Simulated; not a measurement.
The parent structure is Al in the fcc (Cu type) structure (space group Fm-3m, No. 225; a = 4.0412 Å; relaxed with 0.1 eV smearing). Axes: x, y, z lie along the cube axes.

Structures relaxed with PBE, without spin-orbit coupling.

Base:

Simulated powder pattern, Cu Kα, λ = 1.54184 Å (kinematic, ideal powder, no thermal factors, no anomalous dispersion; the 14 strongest lines at most, above 2 %, up to 2θ = 90°):

```csv
2θ (°),I/Imax (%),hkl
38.59,100,(111)
44.86,48,(200)
65.31,31,(220)
78.50,36,(311)
82.73,10,(222)
```

After one change:

Simulated powder pattern, Cu Kα, λ = 1.54184 Å (kinematic, ideal powder, no thermal factors, no anomalous dispersion; the 14 strongest lines at most, above 2 %, up to 2θ = 90°):

| 2θ (°) | I/Imax (%) |
|---|---|
| 37.96 | 100 |
| 39.40 | 30 |
| 44.54 | 63 |
| 63.82 | 21 |
| 65.82 | 19 |
| 76.72 | 12 |
| 77.65 | 23 |
| 79.50 | 11 |
| 81.14 | 10 |
| 84.80 | 3.1 |

Q: Which of these changes matches the shifts?
(A) biaxial strain +2.08 %, plane normal [111], relaxed out of plane
(B) biaxial strain −2.50 %, plane normal [111], relaxed out of plane
(C) biaxial strain +0.42 %, plane normal [111], relaxed out of plane
(D) biaxial strain −0.83 %, plane normal [111], relaxed out of plane

A: A, biaxial strain +2.08 %, plane normal [111], relaxed out of plane. Its volume per atom is 16.85 Å³ against 16.50 Å³, and its space group is R-3m (No. 166).

Whether these cells are dynamically stable was not tested.
